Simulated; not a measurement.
Start of a relaxation of rock salt SnTe, (001) cell, strained to PbTe +2.0% (held in plane at the lattice of PbTe strained by +2 %):

```
CELL_PARAMETERS angstrom
      4.73819     0.00000     0.00000
      0.00000     4.73819     0.00000
      0.00000     0.00000     6.22140
ATOMIC_POSITIONS crystal
  Sn 0.00000 0.00000 0.00000
  Te 0.50000 0.50000 0.00000
  Sn 0.50000 0.50000 0.50000
  Te 0.00000 0.00000 0.50000
```

The numbers are results of PBE (plane waves to 420 eV, PAW), not measurements. Spin–orbit coupling is left out. Its k-point mesh 7×7×5, Fermi–Dirac width 0.01 eV.

Held fixed: cell quantities a, b, angles; free forces relaxed under 0.01 eV/Å.

Task: What does it relax into, and how much energy is released?

Result: The energy falls by 0.036 eV, and the end has space group I4/mmm, which the start had and the run cannot lower.

```
CELL_PARAMETERS angstrom
      4.73819     0.00000     0.00000
      0.00000     4.73819     0.00000
      0.00000     0.00000     6.38496
ATOMIC_POSITIONS crystal
  Sn 0.00000 0.00000 0.00000
  Te 0.50000 0.50000 0.00000
  Sn 0.50000 0.50000 0.50000
  Te 0.00000 0.00000 0.50000
```
